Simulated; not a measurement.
The starting structures come from a database of crystals and need not be the phases stable at ambient conditions.

By PBEsol, the system below comes out a metal.

Open channels of FeNi (P4/mmm, not sure to be the ambient phase, 2 atoms a cell, 11.1 Å³ an atom, -6 GPa at this level) against energy

The numbers are results of PBEsol (plane waves, PAW), not measurements.

Direction: normal of (100); mesh across the current 36×26; rigid bands, no spin-orbit coupling. The ferromagnetic order is imposed.

```json
[
 {"E − E_F (eV)": "-1.5", "G/A, both spins (10¹⁵ S/m²)": "1.9"},
 {"E − E_F (eV)": "-1.3", "G/A, both spins (10¹⁵ S/m²)": "2.1"},
 {"E − E_F (eV)": "-1.1", "G/A, both spins (10¹⁵ S/m²)": "2.0"},
 {"E − E_F (eV)": "-0.9", "G/A, both spins (10¹⁵ S/m²)": "2.1"},
 {"E − E_F (eV)": "-0.7", "G/A, both spins (10¹⁵ S/m²)": "[?]"},
 {"E − E_F (eV)": "-0.5", "G/A, both spins (10¹⁵ S/m²)": "[?]"},
 {"E − E_F (eV)": "-0.3", "G/A, both spins (10¹⁵ S/m²)": "1.2"},
 {"E − E_F (eV)": "-0.1", "G/A, both spins (10¹⁵ S/m²)": "1.1"},
 {"E − E_F (eV)": "0.1", "G/A, both spins (10¹⁵ S/m²)": "1.0"},
 {"E − E_F (eV)": "0.3", "G/A, both spins (10¹⁵ S/m²)": "[?]"},
 {"E − E_F (eV)": "0.5", "G/A, both spins (10¹⁵ S/m²)": "1.1"},
 {"E − E_F (eV)": "0.7", "G/A, both spins (10¹⁵ S/m²)": "1.2"},
 {"E − E_F (eV)": "0.9", "G/A, both spins (10¹⁵ S/m²)": "1.3"},
 {"E − E_F (eV)": "1.1", "G/A, both spins (10¹⁵ S/m²)": "1.2"},
 {"E − E_F (eV)": "1.3", "G/A, both spins (10¹⁵ S/m²)": "1.3"},
 {"E − E_F (eV)": "1.5", "G/A, both spins (10¹⁵ S/m²)": "1.5"}
]
```

Question: What belongs in the gaps?

Answer: 
- -0.7, G/A, both spins (10¹⁵ S/m²): 1.8
- -0.5, G/A, both spins (10¹⁵ S/m²): 1.6
- 0.3, G/A, both spins (10¹⁵ S/m²): 0.92
